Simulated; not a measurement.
## NaI: response to strain

Take NaI in the rock salt structure (space group Fm-3m, No. 225; a = 6.402 Å) as the base.

Strains are applied to the cell and any free atomic positions relax.

Level of theory: PBEsol, no spin-orbit coupling.

Notes on the quantities. energy relative to the base: free energy F.

```csv
variant,electron mass,volume per atom,pressure,energy relative to the base
base,0.26 mₑ (at Γ),32.80 Å³,0.1 kbar,0 meV/atom
isotropic strain −3.00 %,0.25 mₑ (at Γ),29.94 Å³,19.5 kbar,+16 meV/atom
isotropic strain −2.50 %,0.25 mₑ (at Γ),30.40 Å³,15.7 kbar,+11 meV/atom
isotropic strain −2.00 %,0.25 mₑ (at Γ),30.87 Å³,12.1 kbar,+6.9 meV/atom
isotropic strain −1.00 %,0.25 mₑ (at Γ),31.83 Å³,5.6 kbar,+1.7 meV/atom
isotropic strain −0.50 %,0.26 mₑ (at Γ),32.31 Å³,2.7 kbar,+0.4 meV/atom
isotropic strain +0.50 %,0.26 mₑ (at Γ),33.29 Å³,-2.4 kbar,+0.4 meV/atom
isotropic strain +1.00 %,0.26 mₑ (at Γ),33.79 Å³,-4.7 kbar,+1.5 meV/atom
isotropic strain +2.00 %,0.26 mₑ (at Γ),34.81 Å³,-8.7 kbar,+5.7 meV/atom
isotropic strain +2.50 %,0.27 mₑ (at Γ),35.32 Å³,-10.5 kbar,+8.8 meV/atom
```

With I present, leaving out spin-orbit coupling can change the band edges. The levels and masses belong to the bands next to the band gap. Effective masses come from finite differences of ±0.01 Å⁻¹. No phonon test of stability was made.
